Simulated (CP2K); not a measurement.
# A self-consistent single point of ZnGa2Se4 (I-4, 7 atoms in the cell) with CP2K

Method of the run: PBEsol, GPW, DZVP-MOLOPT-SR-GTH basis, GTH-PBE potentials (GTH_POTENTIALS) (CP2K 2026.2).

Input:

```
&GLOBAL
  PROJECT run
  RUN_TYPE ENERGY_FORCE
  PRINT_LEVEL MEDIUM
&END GLOBAL
&FORCE_EVAL
  METHOD Quickstep
  STRESS_TENSOR ANALYTICAL
  &DFT
    BASIS_SET_FILE_NAME BASIS_MOLOPT
    POTENTIAL_FILE_NAME GTH_POTENTIALS
    &QS
      METHOD GPW
      EPS_DEFAULT 1E-10
    &END QS
    &MGRID
      CUTOFF 600
      REL_CUTOFF 60
      NGRIDS 5
    &END MGRID
    &SCF
      SCF_GUESS ATOMIC
      EPS_SCF 1E-7
      MAX_SCF 100
      ADDED_MOS 11
      &DIAGONALIZATION
        ALGORITHM STANDARD
      &END DIAGONALIZATION
      &MIXING
        METHOD BROYDEN_MIXING
        ALPHA 0.4
        NBUFFER 10
      &END MIXING
      &SMEAR ON
        METHOD FERMI_DIRAC
        ELECTRONIC_TEMPERATURE [K] 580.23
      &END SMEAR
    &END SCF
    &KPOINTS
      SCHEME MONKHORST-PACK 3 3 3
    &END KPOINTS
    &XC
      &XC_FUNCTIONAL
        &PBE
          PARAMETRIZATION PBESOL
        &END PBE
      &END XC_FUNCTIONAL
    &END XC
    &PRINT
      &MO
        EIGENVALUES T
        OCCUPATION_NUMBERS T
        NDIGITS 8
        FILENAME mo
        &EACH
          QS_SCF 0
        &END EACH
        ADD_LAST NUMERIC
      &END MO
      &MULLIKEN ON
      &END MULLIKEN
    &END PRINT
  &END DFT
  &SUBSYS
    &CELL
      A 6.62968100 0.00000000 0.00000000
      B 2.11881000 6.28198300 0.00000000
      C -4.37424600 -3.14099100 3.86688700
      PERIODIC XYZ
    &END CELL
    &COORD
      SCALED
      Zn       0.50000000     0.50000000     0.00000000
      Ga       0.25000000     0.75000000     0.50000000
      Ga       0.00000000     0.00000000     0.00000000
      Se       0.63213000     0.12506000     0.02155000
      Se       0.87494000     0.89649000     0.50707000
      Se       0.10351000     0.61058000     0.97845000
      Se       0.38942000     0.36787000     0.49293000
    &END COORD
    &KIND Zn
      BASIS_SET DZVP-MOLOPT-SR-GTH
      POTENTIAL GTH-PBE-q12
    &END KIND
    &KIND Ga
      BASIS_SET DZVP-MOLOPT-SR-GTH
      POTENTIAL GTH-PBE-q13
    &END KIND
    &KIND Se
      BASIS_SET DZVP-MOLOPT-SR-GTH
      POTENTIAL GTH-PBE-q6
    &END KIND
  &END SUBSYS
  &PRINT
    &FORCES ON
    &END FORCES
    &STRESS_TENSOR ON
    &END STRESS_TENSOR
  &END PRINT
&END FORCE_EVAL
```

Output (repeated stretches shortened):

```
 GLOBAL| Method name                                                        CP2K
 GLOBAL| Project name                                                        run
 GLOBAL| Run type                                                   ENERGY_FORCE

 CELL| Volume [angstrom^3]:                                           161.046344
 CELL| Vector a [angstrom]:       6.630     0.000     0.000   |a| =     6.629681
 CELL| Vector b [angstrom]:       2.119     6.282     0.000   |b| =     6.629681
 CELL| Vector c [angstrom]:      -4.374    -3.141     3.867   |c| =     6.629681
 CELL| Angle (b,c), alpha [degree]:                                   131.284411
 CELL| Angle (a,c), beta  [degree]:                                   131.284421
 CELL| Angle (a,b), gamma [degree]:                                    71.361592
 CELL| Numerically orthorhombic:                                              NO
 CELL| Periodicity                                                           XYZ

 DFT| Spin restricted Kohn-Sham (RKS) calculation                            RKS
 DFT| Multiplicity                                                             1
 DFT| Number of spin states                                                    1
 DFT| Charge                                                                   0
 DFT| XC density smoothing                                                  NONE
 DFT| XC derivatives                                                          PW

 QS| Method:                                                                 GPW
 QS| Density plane wave grid type                        NON-SPHERICAL FULLSPACE
 QS| Number of grid levels:                                                    5
 QS| Density cutoff [a.u.]:                                                300.0
 QS| Multi grid cutoff [a.u.]: 1) grid level                               300.0
   [... lines left out ...]
 BRILLOUIN| Wavefunction type                                            COMPLEX
 BRILLOUIN| List of Kpoints [2 Pi/Bohr]                                       14
 BRILLOUIN| Number           Weight            X              Y              Z
 BRILLOUIN|     1           0.07407       -0.33333       -0.33333       -0.33333
 BRILLOUIN|     2           0.07407       -0.33333       -0.33333        0.00000
 BRILLOUIN|     3           0.07407       -0.33333       -0.33333        0.33333
   [... 11 lines left out ...]
 *******************************************************************************

 Extrapolation method: initial_guess

 Re-scaling the density matrix to get the right number of electrons
                  # Electrons              Trace(P)               Scaling factor
                           62                62.000                        1.000

 Number of electrons:                                                         62
 Number of occupied orbitals:                                                 31
 Number of molecular orbitals:                                                42

 Number of orbital functions:                                                127
 Number of independent orbital functions:                                    127
 SCF WAVEFUNCTION OPTIMIZATION

  Step     Update method      Time    Convergence         Total energy    Change
     1 NoMix/Diag. 0.40E+00      -     1.60576766      -247.4023562400 -2.47E+02
     2 Broy./Diag. 0.40E+00      -     0.11229717      -247.2820027689  1.20E-01
     3 Broy./Diag. 0.40E+00      -     0.03853122      -247.0001418526  2.82E-01
     4 Broy./Diag. 0.40E+00      -     0.01001160      -247.0312163414 -3.11E-02
     5 Broy./Diag. 0.40E+00      -     0.00283352      -247.0314106882 -1.94E-04
     6 Broy./Diag. 0.40E+00      -     0.00084836      -247.0199485912  1.15E-02
     7 Broy./Diag. 0.40E+00      -     0.00014631      -247.0146352915  5.31E-03
     8 Broy./Diag. 0.40E+00      -     0.00005585      -247.0149163794 -2.81E-04
     9 Broy./Diag. 0.40E+00      -     0.00000860      -247.0153392336 -4.23E-04
    10 Broy./Diag. 0.40E+00      -     0.00000265      -247.0153665436 -2.73E-05
    11 Broy./Diag. 0.40E+00      -     0.00000105      -247.0153646844  1.86E-06
    12 Broy./Diag. 0.40E+00      -     0.00000020      -247.0153637310  9.53E-07
    13 Broy./Diag. 0.40E+00      -     0.00000007      -247.0153636906  4.04E-08
  *** SCF run converged in    13 steps ***

  Electronic density on regular grids:        -61.9999999042        0.0000000958
  Core density on regular grids:               61.9999999925       -0.0000000075
  Total charge density on r-space grids:        0.0000000883
  Total charge density g-space grids:           0.0000000883

  Overlap energy of the core charge distribution:               0.00000004061020
  Self energy of the core charge distribution:               -353.88842425414487
  Core Hamiltonian energy:                                    101.73503446186773
  Hartree energy:                                              42.31264756256225
  Exchange-correlation energy:                                -37.17462150037643
  Electronic entropic energy:                                  -0.00000000107043
  Fermi energy:                                                 0.15937199649560

  Total energy:                                              -247.01536369055157
  Total energy (extrapolated to T->0):                       -247.01536369001636

                     Mulliken Population Analysis

 #  Atom  Element  Kind  Atomic population                           Net charge
       1     Zn       1         12.084963                             -0.084963
       2     Ga       2         12.934814                              0.065186
       3     Ga       2         12.924053                              0.075947
       4     Se       3          6.014036                             -0.014036
       5     Se       3          6.014047                             -0.014047
       6     Se       3          6.014051                             -0.014051
       7     Se       3          6.014037                             -0.014037
 # Total charge                             62.000000                  0.000000

 ENERGY| Total FORCE_EVAL ( QS ) energy [hartree]           -247.015363543869171

 FORCES| Atomic forces [hartree/bohr]
 FORCES|   Atom     x               y               z               |f|
 FORCES|      1  1.01861505E-06 -1.15900292E-06 -7.44691717E-07   1.71330970E-06
 FORCES|      2  2.67052726E-06  2.99492906E-07  4.28971439E-06   5.06192270E-06
 FORCES|      3  1.25028977E-06  3.03473692E-06  2.60369446E-06   4.18951997E-06
 FORCES|      4 -6.36787348E-03 -5.81849905E-04  9.99760942E-03   1.18676264E-02
 FORCES|      5 -1.35399201E-03  1.13343845E-02 -3.24053197E-03   1.18660277E-02
 FORCES|      6 -2.58733079E-03 -5.84767241E-03 -9.99693227E-03   1.18671061E-02
 FORCES|      7  1.03078057E-02 -4.90454560E-03  3.24423294E-03   1.18672016E-02
 FORCES| Sum     3.54889809E-06  2.49184148E-06  1.05268324E-05
 FORCES| Total atomic force                                       1.13849968E-05

 STRESS| Analytical stress tensor [bar]
 STRESS|                        x                   y                   z
 STRESS|      x        4.15195621981E+04  -1.11829657334E+03  -3.21883457281E+01
 STRESS|      y       -1.11829657334E+03   4.22791668652E+04  -2.26556881141E+01
 STRESS|      z       -3.21883457281E+01  -2.26556881141E+01   4.30847995746E+04
 STRESS| 1/3 Trace                                             4.22945095459E+04
```

The run converged in 13 iterations.

The starting cell comes from a database of computed structures (which also holds hypothetical and non-ambient phases and stackings), without a prior relaxation at this level. Its lattice was rescaled by a random factor within 2.5 % of one. Values carry the incompleteness of an atom-centred basis. The potentials were made for another functional than the one used. With a pressure of about 4 GPa the cell is away from its equilibrium volume at this level.

Cost on one core of a shared machine: roughly 2 min.
